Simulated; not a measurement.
**(SrTiO3)4/(SrHfO3)4 cubic perovskite (001) superlattice on SrHfO3 (SrHfO3 held in this type, which need not be the stable form; untilted and non-polar, as the cell's symmetry holds it, where a distortion can lie lower)**

A (001) superlattice of 4 unit cells of SrTiO3 and 4 of SrHfO3 (both in the cubic perovskite type), in-plane lattice that of SrHfO3; the cell holds Sr8O24Ti4Hf4 (SrHfO3 held in this type, which need not be the stable form; untilted and non-polar, as the cell's symmetry holds it, where a distortion can lie lower). Offsets are the edge of SrHfO3 less that of SrTiO3.

Levels used, each named beside its values: PBE (plane waves to 420 eV, PAW); HSE06 (plane waves to 420 eV, PAW). Geometries and values that name no level are of the first. Scalar-relativistic, without spin–orbit coupling; the runs are not spin-polarised; PBE gaps are too small against experiment. Its k-point mesh 6×6×1, Fermi–Dirac width 0.01 eV. HSE06 ran on meshes of its own (4×4×1, 5×5×5); its edges and gaps are taken over the mesh and over extra points off it, mostly where PBE has its edges.

The period is 31.91 Å, the in-plane lattice vector is 4.150 Å and the strain of bulk SrTiO3 held on this lattice, in plane and along the normal comes out as +5.43 %, then -2.81 %. The PBE gap of the superlattice over the mesh and listed points off it is 1.68 eV and the HSE06 gap of the superlattice over the mesh and listed points off it is 3.11 eV. The valence offset, SrHfO3 less SrTiO3 (PBE) is -0.21 eV, the valence offset, SrHfO3 less SrTiO3 (HSE06 edges on the PBE line-up) is -0.23 eV and the conduction offset, SrHfO3 less SrTiO3 (HSE06 edges on the PBE line-up) comes out as +2.03 eV. The alignment (HSE06 edges on the PBE line-up) is type I (straddling) and the valence offset with the HSE06 line-up is -0.17 eV. The conduction offset with the HSE06 line-up is +2.09 eV.

```xyz
40
Lattice="4.1504 0.0000 0.0000 0.0000 4.1504 0.0000 0.0000 0.0000 31.9074" Properties=species:S:1:pos:R:3 pbc="T T T"
Sr     0.0000     0.0000     0.0373
O      2.0752     2.0752    -0.0110
Ti     2.0752     2.0752     1.8828
O      2.0752     0.0000     1.8892
O      0.0000     2.0752     1.8892
Sr     0.0000     0.0000     3.8312
O      2.0752     2.0752     3.8112
Ti     2.0752     2.0752     5.7201
O      2.0752     0.0000     5.7222
O      0.0000     2.0752     5.7222
Sr     0.0000     0.0000     7.6353
O      2.0752     2.0752     7.6353
Ti     2.0752     2.0752     9.5505
O      2.0752     0.0000     9.5484
O      0.0000     2.0752     9.5484
Sr     0.0000     0.0000    11.4393
O      2.0752     2.0752    11.4594
Ti     2.0752     2.0752    13.3877
O      2.0752     0.0000    13.3814
O      0.0000     2.0752    13.3814
Sr     0.0000     0.0000    15.2333
O      2.0752     2.0752    15.2816
Hf     2.0752     2.0752    17.3761
O      2.0752     0.0000    17.3718
O      0.0000     2.0752    17.3718
Sr     0.0000     0.0000    19.4249
O      2.0752     2.0752    19.4387
Hf     2.0752     2.0752    21.5159
O      2.0752     0.0000    21.5148
O      0.0000     2.0752    21.5148
Sr     0.0000     0.0000    23.5890
O      2.0752     2.0752    23.5890
Hf     2.0752     2.0752    25.6621
O      2.0752     0.0000    25.6632
O      0.0000     2.0752    25.6632
Sr     0.0000     0.0000    27.7530
O      2.0752     2.0752    27.7393
Hf     2.0752     2.0752    29.8018
O      2.0752     0.0000    29.8062
O      0.0000     2.0752    29.8062
```
